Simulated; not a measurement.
The program is run on Y2Cu2O5 (Pna2_1, 36 atoms in the cell), and the run fails. The aim is a self-consistent single point with DFT, PBEsol, plane waves, default PAW files made with PBE.

Cell that was meant: a = 10.8554 Å, b = 3.5132 Å, c = 12.5231 Å, α = 90.00°, β = 90.00°, γ = 90.00°.

Part of the input:

```yaml
# Y2Cu2O5
crystal:
  lattice:
    - [5.744419, 0.000000, 0.000000]
    - [0.000000, 1.859114, 0.000000]
    - [0.000000, 0.000000, 6.626939]
  atoms:
    - { symbol: Y, position: [0.206700, 0.231000, 0.000000] }
    - { symbol: Y, position: [0.793300, 0.769000, 0.500000] }
```

The program printed (abridged):

```
SCF iter   1: F=—  HF=-91550.465317 eV  |F-HF|=—  |Δ(HF+E_count)|=         —  Δρ=1.60e0  dr2=1.30e3  ethr=1.77e-3  ⟨swp⟩=14.0  Hψ=9810  notcnv=0  defer=87
all-band conjugate gradients solve this SCF's bands
preconditioner: auto → Kerker (q_TF=auto, 3.578 Å⁻¹)
SCF iter   2: F=—  HF=-91420.262723 eV  |F-HF|=—  |Δ(HF+E_count)|=    1.30e2  Δρ=7.57e-1  dr2=3.25e2  ethr=1.77e-3  ⟨swp⟩=8.2  Hψ=7320  notcnv=0  defer=131
   [... lines left out ...]
SCF iter  11: F=—  HF=-91350.871154 eV  |F-HF|=—  |Δ(HF+E_count)|=   7.38e-6  Δρ=4.85e-5  dr2=1.18e-6  ethr=3.86e-9  ⟨swp⟩=6.0  Hψ=4124  notcnv=0  defer=129
SCF iter  12: F=—  HF=-91350.871152 eV  |F-HF|=—  |Δ(HF+E_count)|=   2.33e-6  Δρ=1.41e-5  dr2=7.08e-8  ethr=2.78e-11  ⟨swp⟩=32.2  Hψ=26003  notcnv=0
SCF iter  13: F=-91350.871152 eV  HF=-91350.871152 eV  |F-HF|=6.94e-8  |Δ(HF+E_count)|=   4.06e-8  Δρ=8.47e-6  dr2=2.92e-8  ethr=1.97e-11  ⟨swp⟩=11.0  Hψ=9623  notcnv=0
Error: refused after 13 iterations: one_centre_occupation = 3.05e0 (threshold 2.00e0); read on the Cu atom at site 10 (counted from 0), in its partial waves of l = 1. The loop had accepted its state. The figure is how many electrons the atom's PAW partial-wave expansion lays in one spin orbital inside its sphere. Of a state that the partial waves describe, at an atom whose sphere does not reach far into another's, it is at most what a level can hold: about one, and more with the corrected tetrahedra; the threshold leaves room over one. Most likely the run has filled a ghost state, a level that the dataset's projectors bind and the atom lacks (a dataset that is sound under one [...]
```

Task: Find the mistake and give the fix.

Result: The fault is this: lattice multiplied by the bohr radius once too often. Bohr and ångström differ by a factor of 1.89; the cell that the program reads is then far too large or far too small. To fix it, give the lengths in the unit that the key or card expects. The run ended without a result after 13 iterations.

An input that runs soundly differs in these lines (not the only fix; some lines may just follow from the change or write a value another way):
```diff
-    - [5.744419, 0.000000, 0.000000]
-    - [0.000000, 1.859114, 0.000000]
-    - [0.000000, 0.000000, 6.626939]
+    - [10.855378, 0.000000, 0.000000]
+    - [0.000000, 3.513217, 0.000000]
+    - [0.000000, 0.000000, 12.523100]
```

With that input, the run converged in 14 iterations: free energy E − TS (on the zero of these files) -94315.8756 eV; Fermi level (on the code's own zero) 9.83 eV; pressure -4.16 GPa; largest force (vector length) 0.824 eV/Å (DFT, PBEsol, plane waves, default PAW files made with PBE).

On the sound input: the starting cell comes from a database of published, mostly measured structures (it also holds non-ambient and calculated ones), without a prior relaxation at this level. Its lattice was rescaled by a random factor within 2.5 % of one. Spin polarisation is off, so a magnetic state, if there is one, cannot be reached. With a pressure of about -4 GPa the cell is away from its equilibrium volume at this level. The program's pressure includes its estimate of the finite-basis (Pulay) stress. Without the estimate this run gives -4.73 GPa. Without a gap this mesh is coarse (it stands for a supercell whose shortest vector is 13 Å).
